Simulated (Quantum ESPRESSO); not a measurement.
Output of a Quantum ESPRESSO run (abridged):

```
     Message from routine setup:
     using ibrav=0 with symmetry is DISCOURAGED, use correct ibrav instead
     G-vector sticks info
     --------------------
     sticks:   dense  smooth     PW     G-vecs:    dense   smooth      PW
     Sum         721     475    151                12627     6855    1243

     bravais-lattice index     =            0
     lattice parameter (alat)  =       7.5982  a.u.
     unit-cell volume          =     310.1870 (a.u.)^3
     number of atoms/cell      =            2
     number of atomic types    =            1
     number of electrons       =         8.00
     number of Kohn-Sham states=            8
     kinetic-energy cutoff     =      30.0000  Ry
     charge density cutoff     =     180.0000  Ry
     scf convergence threshold =      1.0E-10
     mixing beta               =       0.5000
     number of iterations used =            8  plain     mixing
     Exchange-correlation= PBE
                           (   1   4   3   4   0   0   0)

     crystal axes: (cart. coord. in units of alat)
               a(1) = (   0.000000   0.707107   0.707107 )
               a(2) = (   0.707107   0.000000   0.707107 )
               a(3) = (   0.707107   0.707107   0.000000 )

     reciprocal axes: (cart. coord. in units 2 pi/alat)
               b(1) = ( -0.707107  0.707107  0.707107 )
               b(2) = (  0.707107 -0.707107  0.707107 )
               b(3) = (  0.707107  0.707107 -0.707107 )

     ./Ge.pbe-n-rrkjus_psl.1.0.0.UPF
     Pseudo is Ultrasoft + core correction, Zval =  4.0
     Using radial grid of 1207 points,  4 beta functions with:
     Q(r) pseudized with 0 coefficients

     atomic species   valence    mass     pseudopotential
     Ge                4.00    72.63000     Ge( 1.00)

      6 Sym. Ops. (no inversion) found

   Cartesian axes

     site n.     atom                  positions (alat units)
         1        Ge     tau(   1) = (   0.0071800   0.0071800   0.0071800  )
         2        Ge     tau(   2) = (   0.3535534   0.3535534   0.3535534  )

     number of k points=    65  Fermi-Dirac smearing, width (Ry)=  0.0007
                       cart. coord. in units 2pi/alat
        k(    1) = (   0.0000000   0.0000000   0.0000000), wk =   0.0039062
        k(    2) = (   0.0883883   0.0883883  -0.0883883), wk =   0.0234375
        k(    3) = (   0.1767767   0.1767767  -0.1767767), wk =   0.0234375
   [... 62 lines left out ...]

     Dense  grid:    12627 G-vectors     FFT dimensions: (  36,  36,  36)

     Smooth grid:     6855 G-vectors     FFT dimensions: (  27,  27,  27)

     Initial potential from superposition of free atoms

     starting charge       7.9985, renormalised to       8.0000

     Self-consistent Calculation

     iteration #  1     ecut=    30.00 Ry     beta= 0.50
     Davidson diagonalization with overlap
     ethr =  1.00E-02,  avg # of iterations =  3.2

     Threshold (ethr) on eigenvalues was too large:
     Diagonalizing with lowered threshold

     Davidson diagonalization with overlap
     ethr =  3.85E-04,  avg # of iterations =  2.1

     total energy              =     -23.56896481 Ry
     estimated scf accuracy    <       0.03131433 Ry

     iteration #  2     ecut=    30.00 Ry     beta= 0.50
     Davidson diagonalization with overlap
     ethr =  3.91E-04,  avg # of iterations =  1.0

     total energy              =     -23.56857433 Ry
     estimated scf accuracy    <       0.00623953 Ry

     iteration #  3     ecut=    30.00 Ry     beta= 0.50
     Davidson diagonalization with overlap
     ethr =  7.80E-05,  avg # of iterations =  1.4

     total energy              =     -23.56877501 Ry
     estimated scf accuracy    <       0.00005469 Ry

   [... 3 blocks of this kind left out ...]

     iteration #  7     ecut=    30.00 Ry     beta= 0.50
     Davidson diagonalization with overlap
     ethr =  5.82E-11,  avg # of iterations =  2.0

     total energy              =     -23.56878404 Ry
     estimated scf accuracy    <          1.6E-10 Ry

     iteration #  8     ecut=    30.00 Ry     beta= 0.50
     Davidson diagonalization with overlap
     ethr =  2.00E-12,  avg # of iterations =  2.0

     End of self-consistent calculation

          k = 0.0000 0.0000 0.0000 (   869 PWs)   bands (ev):

    -6.9813   5.3749   5.6361   5.7830   5.7830   8.1065   8.1065   8.4218

          k = 0.0884 0.0884-0.0884 (   881 PWs)   bands (ev):

    -6.7969   3.3337   5.1309   5.4495   6.6495   8.5346   8.7913   9.1648

   [... 63 blocks of this kind left out ...]

     the Fermi energy is     5.7544 ev

!    total energy              =     -23.56878404 Ry
     estimated scf accuracy    <          9.6E-12 Ry
     smearing contrib. (-TS)   =      -0.00000645 Ry
     internal energy E=F+TS    =     -23.56877759 Ry

     The total energy is F=E-TS. E is the sum of the following terms:
     one-electron contribution =       4.55340603 Ry
     hartree contribution      =       1.17032793 Ry
     xc contribution           =     -13.25277262 Ry
     ewald contribution        =     -16.03973893 Ry

     convergence has been achieved in   8 iterations

     Forces acting on atoms (cartesian axes, Ry/au):

     atom    1 type  1   force =    -0.01368653   -0.01368653   -0.01368653
     atom    2 type  1   force =     0.01368653    0.01368653    0.01368653

     Total force =     0.033525     Total SCF correction =     0.000000

          total   stress  (Ry/bohr**3)                   (kbar)     P=       29.72
   0.00020204   0.00006585   0.00006585           29.72        9.69        9.69
   0.00006585   0.00020204   0.00006585            9.69       29.72        9.69
   0.00006585   0.00006585   0.00020204            9.69        9.69       29.72

   JOB DONE.
```

Reconstruct the input of this run.

Other spellings and defaults could give the same log, and not every line can be read from it. The input that was run (DFT, PBE, plane waves, PSlibrary ultrasoft (PBE) pseudopotentials):

```fortran
&control
    calculation = 'scf'
    prefix = 'Ge'
    outdir = './work'
    pseudo_dir = './'
    tprnfor = .true.
    tstress = .true.
/
&system
    ibrav = 0
    celldm(1) = 7.5982376715
    nat = 2
    ntyp = 1
    ecutwfc = 30
    ecutrho = 180
    occupations = 'smearing'
    smearing = 'fd'
    degauss = 0.000734986
/
&electrons
    conv_thr = 1.0d-10
    mixing_beta = 0.5
/
ATOMIC_SPECIES
Ge    72.6300  Ge.pbe-n-rrkjus_psl.1.0.0.UPF
ATOMIC_POSITIONS crystal
Ge    0.0050770000    0.0050770000    0.0050770000
Ge    0.2500000000    0.2500000000    0.2500000000
K_POINTS automatic
8 8 8  0 0 0
CELL_PARAMETERS alat
   0.0000000000     0.7071067812     0.7071067812
   0.7071067812     0.0000000000     0.7071067812
   0.7071067812     0.7071067812     0.0000000000
```

The starting cell has typed, rounded lattice constants, without a prior relaxation at this level. Its lattice was rescaled by up to half a per cent. One atom was moved a little off its site on purpose.
